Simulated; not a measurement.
Start from YN in the rock salt structure (space group Fm-3m, No. 225; a = 4.856 Å). Axes: x, y, z lie along the cube axes.

The values are results of PBEsol, PAW, 420 eV (no spin-orbit coupling), not measurements.

Strains are applied to the cell and any free atomic positions relax.

One change was made to it. Results:

```tsv
quantity	base	after
pressure (mean of the normal stresses, compression positive)	0.0 GPa	1.8 GPa
shortest interatomic distance	2.428 Å	2.404 Å
band gap	0.08 eV	zero
energy relative to the base (free energy F)	0 meV/atom	+1.6 meV/atom
```

Task: Which of these changes matches the shifts?
(A) uniaxial strain ε_zz = −0.50 %
(B) uniaxial strain ε_zz = −1.00 %
(C) uniaxial strain ε_zz = +2.50 %
(D) uniaxial strain ε_zz = +2.00 %
(E) uniaxial strain ε_zz = −3.00 %

Result: B, uniaxial strain ε_zz = −1.00 %. For comparison, the energy relative to the base in the other runs: uniaxial strain ε_zz = +2.00 % gives +5.7 meV/atom; uniaxial strain ε_zz = −0.50 % gives +0.4 meV/atom; uniaxial strain ε_zz = +2.50 % gives +8.8 meV/atom; uniaxial strain ε_zz = −3.00 % gives +16 meV/atom.

The mesh was chosen for an insulator and is coarse for the gapless case. Stability against distortions was not tested. The final runs are not spin-polarised. Gaps under 0.05 eV, about the width of the smearing, are given as zero. The zero or small gap of YN can change with the level of theory.
